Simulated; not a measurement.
How the cohesive energy of Hf (Im-3m, No. 229; start COD 1522789; high-temperature phase) moves with the method

No measured value is used here.

```json
[
 {"level (code)": "LDA", "value (eV/atom)": "…", "cell (Å³/atom)": "20.42"},
 {"level (code)": "PBE", "value (eV/atom)": "6.23", "cell (Å³/atom)": "22.28"},
 {"level (code)": "PBEsol", "value (eV/atom)": "6.90", "cell (Å³/atom)": "21.26"},
 {"level (code)": "r²SCAN", "value (eV/atom)": "6.15", "cell (Å³/atom)": "22.17"}
]
```

### Question
Complete the blanks.

### Answer

- LDA, value (eV/atom): 7.38

Density-functional levels without +SOC have no spin–orbit coupling, which shifts binding energies of heavy elements. LDA, PBE, PBEsol, r²SCAN: the relaxation could not lower the start's symmetry, so the cell can be a saddle point above a distorted one. Each level is taken at its own relaxed cell. Cutoffs differ between the levels. The program's density-functional and Hartree–Fock values are scalar-relativistic unless marked +SOC, with PAW data made under PBE.
